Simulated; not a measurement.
A user runs the unnamed code on a (100) slab of Zr (cut from a parent of space group no. 194; 16 atoms in the cell) and asks whether the run is sound. The aim is a self-consistent single point with DFT, LDA (PW92), plane waves, PAW files made with PBE.

The input file:

Unnamed-code input:
```yaml
crystal:
  lattice:
    - [3.187228, 0.000000, 0.000000]
    - [0.000000, 10.254928, 0.000000]
    - [0.000000, 0.000000, 26.223100]
  atoms:
    - { symbol: Zr, position: [0.583333, 0.000000, 0.375959] }
    - { symbol: Zr, position: [0.583333, 0.500000, 0.375959] }
    - { symbol: Zr, position: [0.583333, 0.250000, 0.305075] }
    - { symbol: Zr, position: [0.083333, 0.750000, 0.340517] }
    - { symbol: Zr, position: [0.083333, 0.000000, 0.482281] }
    - { symbol: Zr, position: [0.083333, 0.500000, 0.482281] }
    - { symbol: Zr, position: [0.083333, 0.250000, 0.411397] }
    - { symbol: Zr, position: [0.583333, 0.750000, 0.446839] }
    - { symbol: Zr, position: [0.583333, 0.000000, 0.588603] }
    - { symbol: Zr, position: [0.583333, 0.500000, 0.588603] }
    - { symbol: Zr, position: [0.583333, 0.250000, 0.517719] }
    - { symbol: Zr, position: [0.083333, 0.750000, 0.553161] }
    - { symbol: Zr, position: [0.083333, 0.000000, 0.694925] }
    - { symbol: Zr, position: [0.083333, 0.500000, 0.694925] }
    - { symbol: Zr, position: [0.083333, 0.250000, 0.624045] }
    - { symbol: Zr, position: [0.583333, 0.750000, 0.659483] }
basis:
  ecutwfc: 145.0
kpoints:
  mp_grid:
    grid: [8, 3, 1]
hamiltonian:
  xc: lda
  pseudopotentials:
    paw: { folder: ./paw }
    kind: paw
scf:
  occupations:
    method: cold
    width: 0.2
output:
  forces: true
  eigenvalues: true
  stress: true
```

Log, with long lists cut:

```
WARN basis.ecutwfc = 145 eV is below the records' recommended cutoff, and the density's cutoff is lower with it unless basis.ecutrho_ratio is high enough to …
WARN dft: RAYON_NUM_THREADS=1 ignored (pool sized by the plan → 1); use --threads N
Pseudopotentials: kind: paw
Pseudopotential: Zr, paw, valence charge 12
Crystal: 16 atoms, lattice volume = 857.097 Å³
Basis set: ecut = 145 eV, 3373 PW (Γ)
Bands: 116, of which v1, the nominal top of the filled ones, is band 96 counted from 1 (95 counted from 0)
Symmetry: 4 space group operations
Space group: Pmm2 (ITA 25), of the structure as read, at distance tolerance 9.5e-5 Å
k-points: 10 of 24
PAW frozen core: Zr, regenerated for the run's functional, and the local potential with it
Initial density: superposition of atomic densities (neutral atoms: chi_scale 0, normalization atom)
Initial wavefunctions: pseudopotential atomic-orbital guess
Eigensolver: davidson
Functional: x = slater, c = lda
SCF iter   1: F=—  HF=-65144.947225 eV  |F-HF|=—  |Δ(HF+E_count)|=         —  Δρ=7.20e-2  dr2=2.42e2  ethr=3.10e-3  ⟨swp⟩=8.1  Hψ=5126  notcnv=0
all-band conjugate gradients solve this SCF's bands
preconditioner: auto → LDOS
SCF iter   2: F=—  HF=-65136.333434 eV  |F-HF|=—  |Δ(HF+E_count)|=    8.61e0  S|Δr|=    0.00e0  Δρ=6.26e-2  dr2=5.50e2  ethr=3.10e-3  ⟨swp⟩=9.6  Hψ=6524  notcnv=0  defer=33
   [... lines left out ...]
SCF iter  10: F=—  HF=-65117.067806 eV  |F-HF|=—  |Δ(HF+E_count)|=   1.06e-4  S|Δr|=    0.00e0  Δρ=7.71e-6  dr2=3.28e-6  ethr=1.47e-8  ⟨swp⟩=2.5  Hψ=1731  notcnv=0  defer=24
SCF iter  11: F=—  HF=-65117.067806 eV  |F-HF|=—  |Δ(HF+E_count)|=   8.92e-8  S|Δr|=    0.00e0  Δρ=3.69e-6  dr2=3.69e-7  ethr=1.71e-9  ⟨swp⟩=2.7  Hψ=1796  notcnv=0  defer=24
SCF iter  12: F=-65117.067806 eV  HF=-65117.067806 eV  |F-HF|=1.62e-8  |Δ(HF+E_count)|=   2.70e-8  S|Δr|=    0.00e0  Δρ=9.34e-7  dr2=3.04e-8  ethr=5.21e-11  ⟨swp⟩=19.9  Hψ=5975  notcnv=0
SCF 1 converged in 12 iterations: F = -65117.067806 eV  dr2 = 3.04e-8
Stability not checked (fill_not_monotonic)
Free energy (F): -65117.067806 eV
Internal energy: -65117.027683 eV  (E = F + TS)
E sigma→0 (E₀):  -65117.054432 eV
Entropy (-TS):   -0.040124 eV (-2.508 meV/atom)
Fermi energy:    4.030679 eV
--- Forces (eV/Å), atoms counted from 1 ---
  atom   1  Zr     0.00000000    -0.22543812     0.04024765
  atom   2  Zr     0.00000000     0.22543812     0.04024765
  atom   3  Zr     0.00000000     0.00000000     1.22709458
   [... lines left out ...]
  atom  16  Zr     0.00000000     0.00000000     0.16082815
--- Stress (GPa, compression-positive) ---
       -1.514844       0.000000      -0.000000
        0.000000      -2.347541      -0.000000
       -0.000000      -0.000000      -2.160095
  P = ⅓ Tr σ = -2.0075 GPa (-20.075 kbar)
  The stress holds the Pulay correction. Without it, at fixed plane waves, as pw.x and ABINIT print it: P = -70.9290 GPa
```

**Question.** Is anything amiss in this input, and did it matter?

**Answer.** The run is not sound. The fault is a basis or grid far too coarse for these potentials. The error of an incomplete plane-wave basis or grid does not cancel at such settings. To fix it, restore the cutoff that the potentials need and check convergence. The run converged in 12 iterations without an error; against the sound input the free energy rises by 7.08 eV/atom and the largest force goes from 1.596 to 1.227 eV/Å.

An input that runs soundly differs in these lines (not the only fix; some lines may just follow from the change or write a value another way):
```diff
-basis:
-  ecutwfc: 145.0
-    width: 0.2
+    width: 0.0147 Ry
```

With that input, the run converged in 13 iterations: free energy E − TS (on the zero of these files) -65230.3425 eV; Fermi level (on the code's own zero) 3.93 eV; pressure averaged over the cell with its vacuum -3.49 GPa; largest force (vector length) 1.596 eV/Å (DFT, LDA (PW92), plane waves, PAW files made with PBE).

On the sound input: the starting cell was generated: these elements placed on a structure prototype, without a prior relaxation; it need not be a known phase or ordering of this composition. The slab is cut from that crystal, and its faces are unrelaxed. Its lattice was rescaled in the plane by a random factor within 2.5 % of one. The two faces of this cut differ, and no dipole correction was used. Forces in this geometry exceed 1 eV/Å.
